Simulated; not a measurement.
Surface: Si(111) 1x1 surface, 6 top atoms, 3 bilayers, bottom bilayer H-capped and fixed, every top atom capped by H; cell 11.5 x 6.6 Å; two neighbouring H replaced by SH; about 7 Å thick over the host's atoms, 18 atoms held. The numbers are results of PBE-D3(BJ) (plane waves to 420 eV, PAW), not measurements. k mesh 1 x 2 x 1. The slab states were run without spin polarisation. Results hold for this slab, coverage and mesh. All energies are electronic energies at 0 K, without vibrations. Each state was relaxed from one prepared geometry.

One BDMAS a cell is brought to Si(111):H with two SH. Relaxed result near the molecule:

```
atom     x (Å)   y (Å)   z (Å)
------  ------  ------  ------
H(14)   11.530   6.651  11.009
H(29)    3.840   6.701  11.013
H(44)    7.631   6.696  11.002
H(45)    9.632  10.004  11.015
S(46)    5.751   9.653  11.641
H(47)    6.207   4.218  12.112
H(49)   12.028   9.972  11.745
Si(a0)   8.242   5.452  13.848
N(a1)    6.512   5.355  13.975
C(a2)    5.828   4.414  14.847
H(a3)    6.530   3.659  15.221
H(a4)    5.375   4.928  15.715
H(a5)    5.017   3.890  14.311
C(a6)    5.662   6.453  13.536
H(a7)    5.265   7.026  14.394
H(a8)    6.225   7.149  12.903
H(a9)    4.799   6.084  12.956
N(a10)   8.828   7.030  14.188
C(a11)   9.614   7.839  13.278
H(a12)  10.604   8.090  13.702
H(a13)   9.779   7.299  12.337
H(a14)   9.099   8.788  13.040
C(a15)   8.532   7.675  15.454
H(a16)   9.453   7.900  16.023
H(a17)   7.997   8.630  15.301
H(a18)   7.897   7.028  16.075
H(a19)   8.771   5.160  12.479
H(a20)   8.706   4.388  14.797
```

**Question.** What is the energy change on arrival against the free BDMAS and the slab before, and how much of it is dispersion?

**Answer.** -0.61 eV (negative: bound); the D3 term gives -0.68 eV of it. Its closest contacts to the rest of the cell: N(a1)...H(47) 2.20 Å, H(a9)...H(29) 2.25 Å, H(a13)...H(14) 2.29 Å. The molecule stays intact on arrival and forms no bond to the surface.

Here BDMAS is SiH2(NMe2)2.
